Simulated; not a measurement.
Start of a relaxation of Bi-slab on MoSe2 (a run towards one local minimum of the spacing) (MoSe2 trigonal-prismatic (1H); layers strained to one cell):

```yaml
crystal:
  lattice:
    - [8.68410, 0.00000, 0.00000]
    - [-4.34205, 7.52065, 0.00000]
    - [0.00000, 0.00000, 33.64000]
  atoms:
    - { symbol: Se, position: [0.23810, 0.04762, 0.26754] }
    - { symbol: Se, position: [0.38095, 0.47619, 0.26754] }
    - { symbol: Se, position: [0.52381, 0.90476, 0.26754] }
    - { symbol: Se, position: [0.66667, 0.33333, 0.26754] }
    - { symbol: Se, position: [0.80952, 0.76190, 0.26754] }
    - { symbol: Se, position: [0.95238, 0.19048, 0.26754] }
    - { symbol: Se, position: [0.09524, 0.61905, 0.26754] }
    - { symbol: Mo, position: [0.19048, 0.23810, 0.31718] }
    - { symbol: Mo, position: [0.33333, 0.66667, 0.31718] }
    - { symbol: Mo, position: [0.47619, 0.09524, 0.31718] }
    - { symbol: Mo, position: [0.61905, 0.52381, 0.31718] }
    - { symbol: Mo, position: [0.76190, 0.95238, 0.31718] }
    - { symbol: Mo, position: [0.90476, 0.38095, 0.31718] }
    - { symbol: Mo, position: [0.04762, 0.80952, 0.31718] }
    - { symbol: Se, position: [0.23810, 0.04762, 0.36683] }
    - { symbol: Se, position: [0.38095, 0.47619, 0.36683] }
    - { symbol: Se, position: [0.52381, 0.90476, 0.36683] }
    - { symbol: Se, position: [0.66667, 0.33333, 0.36683] }
    - { symbol: Se, position: [0.80952, 0.76190, 0.36683] }
    - { symbol: Se, position: [0.95238, 0.19048, 0.36683] }
    - { symbol: Se, position: [0.09524, 0.61905, 0.36683] }
    - { symbol: Bi, position: [0.00000, 0.00000, 0.45303] }
    - { symbol: Bi, position: [0.00000, 0.50000, 0.45303] }
    - { symbol: Bi, position: [0.50000, 0.00000, 0.45303] }
    - { symbol: Bi, position: [0.50000, 0.50000, 0.45303] }
    - { symbol: Bi, position: [0.83333, 0.66667, 0.50059] }
    - { symbol: Bi, position: [0.83333, 0.16667, 0.50059] }
    - { symbol: Bi, position: [0.33333, 0.66667, 0.50059] }
    - { symbol: Bi, position: [0.33333, 0.16667, 0.50059] }
    - { symbol: Bi, position: [0.66667, 0.83333, 0.56897] }
    - { symbol: Bi, position: [0.66667, 0.33333, 0.56897] }
    - { symbol: Bi, position: [0.16667, 0.83333, 0.56897] }
    - { symbol: Bi, position: [0.16667, 0.33333, 0.56897] }
    - { symbol: Bi, position: [0.00000, 0.00000, 0.61653] }
    - { symbol: Bi, position: [0.00000, 0.50000, 0.61653] }
    - { symbol: Bi, position: [0.50000, 0.00000, 0.61653] }
    - { symbol: Bi, position: [0.50000, 0.50000, 0.61653] }
    - { symbol: Bi, position: [0.83333, 0.66667, 0.68490] }
    - { symbol: Bi, position: [0.83333, 0.16667, 0.68490] }
    - { symbol: Bi, position: [0.33333, 0.66667, 0.68490] }
    - { symbol: Bi, position: [0.33333, 0.16667, 0.68490] }
    - { symbol: Bi, position: [0.66667, 0.83333, 0.73246] }
    - { symbol: Bi, position: [0.66667, 0.33333, 0.73246] }
    - { symbol: Bi, position: [0.16667, 0.83333, 0.73246] }
    - { symbol: Bi, position: [0.16667, 0.33333, 0.73246] }
```

Calculation: PBE+D3(BJ) (plane waves to 420 eV, PAW). Spin–orbit coupling is left out; the runs are not spin-polarised. Its k-point mesh 5×5×1, Fermi–Dirac width 0.05 eV. A dipole correction is on.

Held fixed: the whole cell; x and y of atoms 38, 39, 40, 41, 42, 43, 44, 45 are held; free forces relaxed under 0.02 eV/Å.

### Question
What does it relax into, and how much energy is released?

### Answer
The energy falls by 0.996 eV, and the end has space group P3, which the start had and the run cannot lower; the largest move of an atom within the cell is 0.630 Å (Bi44).

```yaml
crystal:
  lattice:
    - [8.68410, 0.00000, 0.00000]
    - [-4.34205, 7.52065, 0.00000]
    - [0.00000, 0.00000, 33.64000]
  atoms:
    - { symbol: Se, position: [0.23865, 0.04775, 0.25852] }
    - { symbol: Se, position: [0.38064, 0.47444, 0.25810] }
    - { symbol: Se, position: [0.52556, 0.90620, 0.25810] }
    - { symbol: Se, position: [0.66667, 0.33333, 0.25855] }
    - { symbol: Se, position: [0.80910, 0.76135, 0.25852] }
    - { symbol: Se, position: [0.95225, 0.19090, 0.25852] }
    - { symbol: Se, position: [0.09380, 0.61936, 0.25810] }
    - { symbol: Mo, position: [0.18962, 0.23729, 0.30824] }
    - { symbol: Mo, position: [0.33333, 0.66667, 0.30724] }
    - { symbol: Mo, position: [0.47708, 0.09537, 0.30834] }
    - { symbol: Mo, position: [0.61830, 0.52292, 0.30834] }
    - { symbol: Mo, position: [0.76271, 0.95233, 0.30824] }
    - { symbol: Mo, position: [0.90463, 0.38170, 0.30834] }
    - { symbol: Mo, position: [0.04767, 0.81038, 0.30824] }
    - { symbol: Se, position: [0.23914, 0.04802, 0.35838] }
    - { symbol: Se, position: [0.37827, 0.47634, 0.35736] }
    - { symbol: Se, position: [0.52366, 0.90193, 0.35736] }
    - { symbol: Se, position: [0.66667, 0.33333, 0.35865] }
    - { symbol: Se, position: [0.80888, 0.76086, 0.35838] }
    - { symbol: Se, position: [0.95198, 0.19112, 0.35838] }
    - { symbol: Se, position: [0.09807, 0.62173, 0.35736] }
    - { symbol: Bi, position: [0.00000, 0.00000, 0.44999] }
    - { symbol: Bi, position: [0.98852, 0.48366, 0.45067] }
    - { symbol: Bi, position: [0.49514, 0.01148, 0.45067] }
    - { symbol: Bi, position: [0.51634, 0.50486, 0.45067] }
    - { symbol: Bi, position: [0.84533, 0.67046, 0.50243] }
    - { symbol: Bi, position: [0.82513, 0.15467, 0.50243] }
    - { symbol: Bi, position: [0.33333, 0.66667, 0.49768] }
    - { symbol: Bi, position: [0.32954, 0.17487, 0.50243] }
    - { symbol: Bi, position: [0.66292, 0.82695, 0.57493] }
    - { symbol: Bi, position: [0.66667, 0.33333, 0.57518] }
    - { symbol: Bi, position: [0.17305, 0.83597, 0.57493] }
    - { symbol: Bi, position: [0.16403, 0.33708, 0.57493] }
    - { symbol: Bi, position: [0.00000, 0.00000, 0.62448] }
    - { symbol: Bi, position: [0.99938, 0.50388, 0.62618] }
    - { symbol: Bi, position: [0.50450, 0.00062, 0.62618] }
    - { symbol: Bi, position: [0.49612, 0.49550, 0.62618] }
    - { symbol: Bi, position: [0.83333, 0.66667, 0.70016] }
    - { symbol: Bi, position: [0.83333, 0.16667, 0.70016] }
    - { symbol: Bi, position: [0.33333, 0.66667, 0.70026] }
    - { symbol: Bi, position: [0.33333, 0.16667, 0.70016] }
    - { symbol: Bi, position: [0.66667, 0.83333, 0.75120] }
    - { symbol: Bi, position: [0.66667, 0.33333, 0.75115] }
    - { symbol: Bi, position: [0.16667, 0.83333, 0.75120] }
    - { symbol: Bi, position: [0.16667, 0.33333, 0.75120] }
```
